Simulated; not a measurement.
Take KBr in the rock salt structure (space group Fm-3m, No. 225; a = 6.706 Å) as the base. Axes: x, y, z lie along the cube axes.

(Cell as relaxed with PBE.)

Levels (PAW): PBE (420 eV, no SOC); PBEsol (420 eV, spin-orbit coupling left out).

Each level relaxes its own structure.

```
base                      PBE    PBEsol
-------------------  --------  --------
volume per atom      37.69 Å³  35.12 Å³
lattice parameter a   6.706 Å   6.550 Å
band gap              4.31 eV   4.34 eV
```

Perturbation: a free-standing slab of 1 layer (2 atoms, 2 a layer) is cut normal to the z axis, with 15 Å of vacuum and the in-plane cell held at bulk; forces were under the threshold from the start, so the atoms kept their bulk positions.

| quantity | PBE | PBEsol |
|---|---|---|
| band gap | 4.18 eV | (withheld) |
| gap character | indirect, M → Γ | (withheld) |
| smallest direct gap | 4.25 eV | (withheld) |

Q: What does PBEsol give?

A: 
- band gap, PBEsol: 4.38 eV
- gap character, PBEsol: indirect, M → Γ
- smallest direct gap, PBEsol: 4.41 eV

PBE's band gap lies 0.192 eV below PBEsol's; PBE's smallest direct gap lies 0.16 eV below PBEsol's; the two agree on the gap character. Neither level is exact; PBEsol is the comparison here, not a measurement.

Whether these cells are dynamically stable was not tested. Labels are those of the standard path for the cell's own space group.
